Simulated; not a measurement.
Surface energy of the (20-23) surface of hcp Os in its 1x1 cell, outermost plane spacing 0.15 Å in the ideal cut, worked from total energies, which count from the potentials' own zero.

Method: PBE (plane waves to 420 eV, PAW).

Set-up: 24 atoms, 10.3 Å thick at the start (thin: gaps and levels are the slab's own); mesh 14x4x1; 0.1 eV smearing; dipole correction on; all atoms relaxed; held to the part of the start's symmetry that mesh and held atoms allow; no spin, no spin-orbit, no U.

```tsv
quantity	value
slab, Os24	-273214.8328 eV
bulk cell, Os2, on the slab's in-plane mesh	-22769.0938 eV
area of one face	31.011 Å²
```

What surface energy follows, as the mean over the slab's two faces?

the slab holds N = 12 bulk cells, so E(slab) − N·E(bulk) = 14.292 eV. Divided by 2A = 62.02 Å² this is 230.4 meV/Å², and with 1 eV/Å² = 16.02 J/m², γ = 3.69 J/m².
